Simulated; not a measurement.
A structure of Ag-slab on ZrN(111), Zr-ended-slab (a run towards one local minimum of the spacing) (with Zr of the lower layer towards Ag of the upper; layers strained to one cell) off equilibrium:

```
CELL_PARAMETERS angstrom
      5.55964     0.00000     0.00000
     -2.77982     4.81479     0.00000
      0.00000     0.00000    35.70600
ATOMIC_POSITIONS crystal
  Zr 0.33333 0.33333 0.25206
  Zr 0.66667 0.00000 0.25206
  Zr 0.00000 0.66667 0.25206
  N  0.33333 0.00000 0.28909
  N  0.66667 0.66667 0.28909
  N  0.00000 0.33333 0.28909
  Zr 0.00000 0.00000 0.32612
  Zr 0.33333 0.66667 0.32612
  Zr 0.66667 0.33333 0.32612
  N  0.33333 0.33333 0.36314
  N  0.66667 0.00000 0.36314
  N  0.00000 0.66667 0.36314
  Zr 0.33333 0.00000 0.40017
  Zr 0.66667 0.66667 0.40017
  Zr 0.00000 0.33333 0.40017
  N  0.00000 0.00000 0.43720
  N  0.33333 0.66667 0.43720
  N  0.66667 0.33333 0.43720
  Zr 0.33333 0.33333 0.47423
  Zr 0.66667 0.00000 0.47423
  Zr 0.00000 0.66667 0.47423
  Ag 0.16667 0.33333 0.55052
  Ag 0.16667 0.83333 0.55052
  Ag 0.66667 0.33333 0.55052
  Ag 0.66667 0.83333 0.55052
  Ag 0.00000 0.00000 0.61633
  Ag 0.00000 0.50000 0.61633
  Ag 0.50000 0.00000 0.61633
  Ag 0.50000 0.50000 0.61633
  Ag 0.83333 0.16667 0.68214
  Ag 0.83333 0.66667 0.68214
  Ag 0.33333 0.16667 0.68214
  Ag 0.33333 0.66667 0.68214
  Ag 0.16667 0.33333 0.74795
  Ag 0.16667 0.83333 0.74795
  Ag 0.66667 0.33333 0.74795
  Ag 0.66667 0.83333 0.74795
```

Method: PBE+D3(BJ) (plane waves to 420 eV, PAW). No spin–orbit coupling. Its k-point mesh 7×7×1, Fermi–Dirac width 0.05 eV. A dipole correction is on.

Problem. What forces act on the atoms (eV/Å, in the order given)?

Solution. 
```tsv
atom	Fx	Fy	Fz
Zr1	0.003	0.000	0.812
Zr2	-0.001	0.003	0.812
Zr3	-0.002	-0.003	0.812
N4	0.000	0.000	-0.140
N5	0.000	0.000	-0.140
N6	0.000	0.000	-0.140
Zr7	0.000	0.000	-1.160
Zr8	0.000	0.000	-1.156
Zr9	0.000	0.000	-1.139
N10	0.000	-0.002	-0.004
N11	0.002	0.001	-0.004
N12	-0.002	0.001	-0.004
Zr13	0.001	0.003	1.156
Zr14	0.002	-0.002	1.156
Zr15	-0.003	-0.001	1.156
N16	0.000	0.000	0.200
N17	0.000	0.000	0.201
N18	0.000	0.000	0.102
Zr19	0.371	0.004	-0.337
Zr20	-0.190	0.319	-0.337
Zr21	-0.182	-0.324	-0.337
Ag22	-0.401	0.000	-0.586
Ag23	0.201	0.348	-0.586
Ag24	0.000	0.000	-1.062
Ag25	0.200	-0.348	-0.586
Ag26	0.000	0.000	0.076
Ag27	-0.010	-0.042	0.069
Ag28	-0.032	0.030	0.069
Ag29	0.042	0.012	0.069
Ag30	0.012	0.012	-0.091
Ag31	-0.017	0.005	-0.091
Ag32	0.004	-0.017	-0.091
Ag33	0.000	0.000	-0.099
Ag34	-0.001	0.006	0.349
Ag35	0.006	-0.002	0.349
Ag36	0.000	0.000	0.349
Ag37	-0.005	-0.004	0.349
```
